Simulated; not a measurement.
Worked calculations on one periodic cell of amorphous Ge₂₆Se₂₆: Ge26Se26, 52 atoms, volume 1327.4 Å³, made by an ab initio MD melt-quench and relaxed with DFT. It is a model cell: composition and starting density were chosen by hand, and all elements were melted together. Level of theory: PBE-D3(BJ), scalar-relativistic without spin-orbit coupling, PAW (unnamed code default set, large-core Se) (plane waves to 420 eV). Sampling: a 2×2×2 Γ-centred mesh; Fermi-Dirac width 0.05 eV; no spin polarisation. Its volume was relaxed, its shape was held as a cube, and it stands at a mean pressure of 0.1 GPa with stress components up to 0.3 GPa; the relaxation ran on one k-point at (1/4, 1/4, 1/4). Its density went from a set 5.07 to 4.93 g/cm³. The cell is small and was quenched far faster than a real film, so it is one sample of the glass.

Total energies at the same level (extrapolated to zero smearing): the glass cell -178727.175 eV at 0.1 GPa; GeSe (Pnma), relaxed, -27497.4439 eV for 8 atoms.

Question: How much energy would crystallisation to that phase release at 0 K?

Answer: Per atom: -178727.175/52 − (-27497.4439/8) = -3437.0611 − (-3437.1805) = +0.1194 eV. A formula unit has 2 atoms, so this is 2 × 0.1194 = 0.239 eV, or 23 kJ/mol (1 eV = 96.485 kJ/mol). Read it as an upper bound for a slowly cooled glass; no measured value is set beside it.

Bonds are counted up to Ge-Ge 2.85 Å, Ge-Se 2.94 Å, Se-Se 2.76 Å. Counted neighbours: Ge: 21 with 3, 3 with 4, 2 with 5; Se: 1 with 2, 19 with 3, 6 with 4.

Question: Set the mean coordination against the 8 − N rule, and count mechanical constraints (r/2 for stretching, 2r − 3 for bending at each atom with r ≥ 2) against the 3 degrees of freedom.

Answer: The rule gives (26 × 4 + 26 × 2)/52 = 3.00; the cell has 168/52 = 3.23. Summing the constraints over the counted atoms gives 264.0/52 = 5.08 per atom, so by this count the network is rigid and over-constrained. The count takes every angle as intact, which overstates rigidity where angles are soft (at over-coordinated atoms).
